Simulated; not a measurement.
**Response to strain in LiCl**

Base system: LiCl in the rock salt structure (space group Fm-3m, No. 225; a = 5.150 Å). Axes: x, y, z lie along the cube axes.

Strains are applied to the cell and any free atomic positions relax.

Method: PBE (PAW, scalar-relativistic without spin-orbit coupling).

Notes on the quantities. energy relative to the base: free energy F.

| uniaxial strain ε_zz (%) | energy relative to the base (meV/atom) |
|---|---|
| -3 | 2.8 |
| -2.5 | 1.9 |
| -2 | ? |
| -1.5 | 0.7 |
| -1 | 0.3 |
| -0.5 | 0.1 |
| 0 | 0.0 |

Q: Fit ΔE = Aε² + Bε³ (ε in %) to the rows shown and predict the withheld row.

A: Least squares on the printed values gives A = 0.297 and B = -0.0043 meV/atom (largest residual 0.0 meV/atom); this predicts 1.2 meV/atom, and the run gives 1.2 meV/atom, in agreement.

Stability against distortions was not tested.
